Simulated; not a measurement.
Input and output of a self-consistent single point for Cu₃Sn (P3m1, 8 atoms in the cell) (unnamed code).

Computed with PBEsol, default PAW files made with PBE (plane waves; the unnamed code).

The change in words: lattice scaled by 0.98; kpoints.mp_grid.grid: 5 5 6 → 4 4 5; scf.occupations.width: 0.1 eV → 0.05 eV. Reference geometry:
```xyz
8
Lattice="5.5343 0.0000 0.0000 -2.7672 4.7929 0.0000 0.0000 0.0000 4.2941" Properties=species:S:1:pos:R:3 pbc="T T T"
Cu    -1.4740     4.0463     3.2205
Cu     4.2412     0.7466     1.0735
Cu     1.2931     0.7466     1.0735
Cu     1.4740     4.0463     3.2205
Cu     0.0000     1.4932     3.2205
Cu     2.7672     3.2997     1.0735
Sn     0.0000     3.1952     1.1235
Sn     2.7672     1.5976     3.2205
```

Reference input (self-consistent single point, DFT, PBEsol, plane waves, default PAW files made with PBE): basis.ecutwfc = 420 eV; kpoints.mp_grid.grid = 5 5 6; hamiltonian.xc = pbesol; hamiltonian.pseudopotentials = {kind: paw} (the program's default PAW files); scf.occupations.method = fermi_dirac; scf.occupations.width = 0.1 eV. This run's input differs from it in these lines:

Unnamed-code input:
```diff
@@ -3,5 +3,5 @@
   lattice:
-    - [5.53432400, 0.00000000, 0.00000000]
-    - [-2.76716200, 4.79286500, 0.00000000]
-    - [0.00000000, 0.00000000, 4.29405300]
+    - [5.42363800, 0.00000000, 0.00000000]
+    - [-2.71181900, 4.69700800, 0.00000000]
+    - [0.00000000, 0.00000000, 4.20817200]
   atoms:
@@ -18,3 +18,3 @@
 kpoints:
-  mp_grid: { grid: [5, 5, 6] }
+  mp_grid: { grid: [4, 4, 5] }
 hamiltonian:
@@ -23,3 +23,3 @@
 scf:
-  occupations: { method: fermi_dirac, width: 0.1 }
+  occupations: { method: fermi_dirac, width: 0.05 }
 output:
```

Output, abridged:

```
SCF iter   1: F=—  HF=-51432.136596 eV  |F-HF|=—  |Δ(HF+E_count)|=         —  Δρ=1.59e-2  dr2=1.51e-1  ethr=1.77e-3  ⟨swp⟩=5.8  Hψ=4434  notcnv=0  defer=11
all-band conjugate gradients solve this SCF's bands
preconditioner: auto → Kerker (q_TF=auto, 2.859 Å⁻¹)
SCF iter   2: F=—  HF=-51432.105822 eV  |F-HF|=—  |Δ(HF+E_count)|=   3.08e-2  Δρ=2.11e-3  dr2=3.70e-3  ethr=1.06e-4  ⟨swp⟩=2.0  Hψ=1960  notcnv=0  defer=94
   [... lines left out ...]
SCF iter   5: F=—  HF=-51432.102971 eV  |F-HF|=—  |Δ(HF+E_count)|=   6.19e-5  Δρ=1.01e-4  dr2=3.48e-5  ethr=1.26e-7  ⟨swp⟩=2.0  Hψ=1578  notcnv=0  defer=94
SCF iter   6: F=—  HF=-51432.102928 eV  |F-HF|=—  |Δ(HF+E_count)|=   4.31e-5  Δρ=3.71e-5  dr2=3.09e-6  ethr=2.45e-8  ⟨swp⟩=2.1  Hψ=1608  notcnv=0  defer=94
SCF iter   7: F=—  HF=-51432.102928 eV  |F-HF|=—  |Δ(HF+E_count)|=   5.93e-8  Δρ=1.38e-5  dr2=2.61e-7  ethr=2.18e-9  ⟨swp⟩=2.0  Hψ=1715  notcnv=0  defer=94
SCF iter   8: F=-51432.102927 eV  HF=-51432.102928 eV  |F-HF|=6.57e-8  |Δ(HF+E_count)|=   6.10e-8  Δρ=8.18e-6  dr2=4.40e-8  ethr=7.04e-11  ⟨swp⟩=9.6  Hψ=5433  notcnv=0
SCF 1 converged in 8 iterations: F = -51432.102927 eV  dr2 = 4.40e-8
Free energy (F): -51432.102927 eV
Internal energy: -51432.061624 eV  (E = F + TS)
E sigma→0 (E₀):  -51432.082276 eV
Entropy (-TS):   -0.041303 eV (-5.163 meV/atom)
Fermi energy:    17.121709 eV
--- Forces (eV/Å), atoms counted from 1 ---
  atom   1  Cu     0.03979579    -0.02297611     0.14281558
  atom   2  Cu    -0.04995622     0.02884224    -0.01858245
  atom   3  Cu     0.04995622     0.02884224    -0.01858245
  atom   4  Cu    -0.03979579    -0.02297611     0.14281558
  atom   5  Cu     0.00000000     0.04595222     0.14281558
  atom   6  Cu     0.00000000    -0.05768448    -0.01858245
  atom   7  Sn     0.00000000    -0.00000000    -0.41114668
  atom   8  Sn    -0.00000000     0.00000000     0.03844900
--- Stress (GPa, compression-positive) ---
        5.021250       0.000000       0.000000
        0.000000       5.021250      -0.000000
        0.000000      -0.000000       4.929900
  P = ⅓ Tr σ = 4.9908 GPa (49.908 kbar)
  The stress holds the Pulay correction. Without it, at fixed plane waves, as pw.x and ABINIT print it: P = 4.8727 GPa
```

The run converged in 8 iterations. Against the reference run the free energy goes up by 30.9 meV/atom, the pressure goes from -3.67 to 4.99 GPa and the largest force goes from 0.324 to 0.411 eV/Å. The energy change is not the cost of the compression: the pressure changes sign between the two cells, so the work of compression nearly cancels. Most of the rise comes from the changed k-mesh and smearing, as meshes this coarse are not converged for this metal.

The starting cell comes from a database of computed structures (which also holds hypothetical and non-ambient phases and stackings), without a prior relaxation at this level. Its lattice was rescaled by up to half a per cent. One atom was moved a little off its site on purpose. For this run, on top of that: lattice scaled by 0.98. Spin polarisation is off. With a pressure of about 5 GPa the cell is away from its equilibrium volume at this level. The unnamed code's pressure includes its estimate of the finite-basis (Pulay) stress.
